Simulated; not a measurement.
# B interstitial (fcc Al host)

Calculation: PBE, PAW (plane waves to 420 eV). Details: 108-site cell; 4×4×4 shifted k-points; start: void with 6Al nearest; energies good to tenths of an eV; the relaxation kept the symmetry of the starting site.

Neighbours after relaxation, in Å: of the B atom: Al 2.14, Al 2.14, Al 2.14, Al 2.14, Al 2.14, Al 2.14.

Formation energies E_f are those of the neutral cell. Chemical conditions: host crystal and elements as references (Δμ(B) = 0.00 eV; B taken from its element, since no compound that bounds it was computed at this level; only phases computed here count, gases as isolated molecules at 0 K). Reference phases: B: alpha boron.

The name describes the start; the neighbours show where the atoms ended.

| charge | moment (μB) | point group | largest move off a lattice site (Å) | E_f, host crystal and elements as references (eV) |
|---|---|---|---|---|
| 0 | not spin-polarised | Oh | 0.12 | 1.29 |

Point groups are those of the whole cell at tolerances of 0.03 and 0.1 Å ("near" where only the looser one holds); none is given for unsettled states.
